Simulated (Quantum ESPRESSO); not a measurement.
## Quantum ESPRESSO run on La2In (P6_3/mmc, 6 atoms in the cell): self-consistent single point

Method of the run: PBEsol, GBRV 1.5 ultrasoft (PBESOL) pseudopotentials (plane waves; Quantum ESPRESSO).

Input:

```fortran
&control
    calculation = 'scf',
    prefix = 'la2in',
    outdir = './out',
    pseudo_dir = './',
    tprnfor = .true.,
    tstress = .true.,
/
&system
    ibrav = 0,
    nat = 6,
    ntyp = 2,
    ecutwfc = 40,
    ecutrho = 200,
    occupations = 'smearing',
    smearing = 'cold',
    degauss = 0.0099958,
/
&electrons
    conv_thr = 1.0d-10,
/
ATOMIC_SPECIES
La   138.9055  la_pbesol_v1.uspp.F.UPF
In   114.8180  in_pbesol_v1.4.uspp.F.UPF
CELL_PARAMETERS angstrom
   5.654900468     0.000000000     0.000000000
  -2.827450234     4.897287461     0.000000000
   0.000000000     0.000000000     7.158321000
ATOMIC_POSITIONS angstrom
La    0.000000000    0.000000000    0.000000000
La    0.000000000    0.000000000    3.579160500
La    2.827450234    1.632429154    1.789580250
La    0.000000000    3.264858307    5.368740750
In    0.000000000    3.264858307    1.789580250
In    2.827450234    1.632429154    5.368740750
K_POINTS automatic
5 5 3  0 0 0
```

Log, with long lists cut:

```
     Message from routine setup:
     using ibrav=0 with symmetry is DISCOURAGED, use correct ibrav instead
     G-vector sticks info
     --------------------
     sticks:   dense  smooth     PW     G-vecs:    dense   smooth      PW
     Sum        1573    1261    361                63817    45679    6833

     bravais-lattice index     =            0
     lattice parameter (alat)  =      10.6862  a.u.
     unit-cell volume          =    1337.7912 (a.u.)^3
     number of atoms/cell      =            6
     number of atomic types    =            2
     number of electrons       =        70.00
     number of Kohn-Sham states=           42
     kinetic-energy cutoff     =      40.0000  Ry
     charge density cutoff     =     200.0000  Ry
     scf convergence threshold =      1.0E-10
     mixing beta               =       0.7000
     number of iterations used =            8  plain     mixing
     Exchange-correlation= SLA  PW   PSX  PSC
                           (   1   4  10   8   0   0   0)

     crystal axes: (cart. coord. in units of alat)
               a(1) = (   1.000000   0.000000   0.000000 )
               a(2) = (  -0.500000   0.866025   0.000000 )
               a(3) = (   0.000000   0.000000   1.265862 )

     reciprocal axes: (cart. coord. in units 2 pi/alat)
               b(1) = (  1.000000  0.577350 -0.000000 )
               b(2) = (  0.000000  1.154701  0.000000 )
               b(3) = (  0.000000 -0.000000  0.789976 )

     ./la_pbesol_v1.uspp.F.UPF
     Pseudo is Ultrasoft + core correction, Zval = 11.0
     Using radial grid of  995 points,  8 beta functions with:
     Q(r) pseudized with  8 coefficients,  rinner =    1.700   1.700   1.700
                                                       1.700   1.700   1.700
                                                       1.700

     ./in_pbesol_v1.4.uspp.F.UPF
     Pseudo is Ultrasoft + core correction, Zval = 13.0
     Using radial grid of  889 points,  6 beta functions with:
     Q(r) pseudized with  6 coefficients,  rinner =    1.400   1.400   1.400
                                                       1.400   1.400

     atomic species   valence    mass     pseudopotential
     La               11.00   138.90550     La( 1.00)
     In               13.00   114.81800     In( 1.00)

     24 Sym. Ops., with inversion, found (12 have fractional translation)

   Cartesian axes

     site n.     atom                  positions (alat units)
         1        La     tau(   1) = (   0.0000000   0.0000000   0.0000000  )
         2        La     tau(   2) = (   0.0000000   0.0000000   0.6329308  )
         3        La     tau(   3) = (   0.5000000   0.2886751   0.3164654  )
         4        La     tau(   4) = (   0.0000000   0.5773503   0.9493962  )
         5        In     tau(   5) = (   0.0000000   0.5773503   0.3164654  )
         6        In     tau(   6) = (   0.5000000   0.2886751   0.9493962  )

     number of k points=    10  Marzari-Vanderbilt smearing, width (Ry)=  0.0100
                       cart. coord. in units 2pi/alat
        k(    1) = (   0.0000000   0.0000000   0.0000000), wk =   0.0266667
        k(    2) = (   0.0000000   0.0000000   0.2633253), wk =   0.0533333
        k(    3) = (   0.0000000   0.2309401   0.0000000), wk =   0.1600000
   [... 7 lines left out ...]

     Dense  grid:    63817 G-vectors     FFT dimensions: (  50,  50,  64)

     Smooth grid:    45679 G-vectors     FFT dimensions: (  45,  45,  60)

     Initial potential from superposition of free atoms

     starting charge      66.8824, renormalised to      70.0000

     negative rho (up, down):  3.176E-01 0.000E+00

     Self-consistent Calculation

     iteration #  1     ecut=    40.00 Ry     beta= 0.70
     Davidson diagonalization with overlap
     ethr =  1.00E-02,  avg # of iterations =  2.0

     negative rho (up, down):  2.664E-01 0.000E+00

     total energy              =    -674.69709281 Ry
     estimated scf accuracy    <       1.59393917 Ry

     iteration #  2     ecut=    40.00 Ry     beta= 0.70
     Davidson diagonalization with overlap
     ethr =  2.28E-03,  avg # of iterations =  2.0

     negative rho (up, down):  2.550E-01 0.000E+00

     total energy              =    -675.16182258 Ry
     estimated scf accuracy    <       0.45386592 Ry

     iteration #  3     ecut=    40.00 Ry     beta= 0.70
     Davidson diagonalization with overlap
     ethr =  6.48E-04,  avg # of iterations =  4.2

     negative rho (up, down):  2.425E-01 0.000E+00

     total energy              =    -675.27828321 Ry
     estimated scf accuracy    <       0.00726612 Ry

   [... 8 blocks of this kind left out ...]

     iteration # 12     ecut=    40.00 Ry     beta= 0.70
     Davidson diagonalization with overlap
     ethr =  2.22E-12,  avg # of iterations =  5.3

     negative rho (up, down):  2.264E-01 0.000E+00

     total energy              =    -675.28262268 Ry
     estimated scf accuracy    <          4.0E-10 Ry

     iteration # 13     ecut=    40.00 Ry     beta= 0.70
     Davidson diagonalization with overlap
     ethr =  5.77E-13,  avg # of iterations =  4.8

     negative rho (up, down):  2.264E-01 0.000E+00

     End of self-consistent calculation

          k = 0.0000 0.0000 0.0000 (  5739 PWs)   bands (ev):

   -22.1594 -22.0055 -21.9272 -21.8861  -6.2637  -6.0995  -6.0995  -5.7126
    -5.7126  -5.6695  -5.6695  -5.6233  -5.5756  -5.3564  -5.3564  -5.1175
    -2.8109  -2.7973  -2.7935  -2.7935  -2.7782  -2.7782  -2.7702  -2.7702
    -2.7677  -2.7677   4.8931   6.1469   8.8577   8.8577   9.5947   9.9249
    10.3251  10.3251  10.3898  10.3898  11.2831  11.2831  12.0498  12.4624
    12.5940  12.5941

          k = 0.0000 0.0000 0.2633 (  5715 PWs)   bands (ev):

   -22.1272 -22.0544 -21.9070 -21.8905  -6.0396  -6.0396  -6.0304  -5.8848
    -5.8848  -5.6565  -5.5907  -5.5166  -5.5166  -5.3987  -5.3987  -5.3705
    -2.7911  -2.7888  -2.7888  -2.7849  -2.7813  -2.7813  -2.7697  -2.7697
    -2.7682  -2.7682   5.2724   5.9469   9.1202   9.1202   9.4427   9.7117
     9.7117  10.1249  10.8209  10.8209  11.0559  11.0559  11.2612  12.4149
    12.5114  12.5115

   [... 8 blocks of this kind left out ...]

     the Fermi energy is    10.9266 ev

!    total energy              =    -675.28262268 Ry
     estimated scf accuracy    <          3.3E-11 Ry
     smearing contrib. (-TS)   =      -0.00139371 Ry
     internal energy E=F+TS    =    -675.28122897 Ry

     The total energy is F=E-TS. E is the sum of the following terms:
     one-electron contribution =    -114.00302658 Ry
     hartree contribution      =      98.18649470 Ry
     xc contribution           =    -270.14436925 Ry
     ewald contribution        =    -389.32032784 Ry

     convergence has been achieved in  13 iterations

     negative rho (up, down):  2.264E-01 0.000E+00

     Forces acting on atoms (cartesian axes, Ry/au):

     atom    1 type  1   force =     0.00000000   -0.00000000    0.00000000
   [... zero for the other atoms too ...]

     Total force =     0.000000     Total SCF correction =     0.000000

     negative rho (up, down):  2.264E-01 0.000E+00
          total   stress  (Ry/bohr**3)                   (kbar)     P=      -26.66
  -0.00018690   0.00000000   0.00000000          -27.49        0.00        0.00
   0.00000000  -0.00018690  -0.00000000            0.00      -27.49       -0.00
  -0.00000000   0.00000000  -0.00016994           -0.00        0.00      -25.00

   JOB DONE.
```

The run converged in 13 iterations.

The starting cell comes from a database of computed structures (which also holds hypothetical and non-ambient phases and stackings), without a prior relaxation at this level. Its lattice was rescaled by a random factor within 2.5 % of one.

Cost on one core of a shared machine: roughly 3 min.
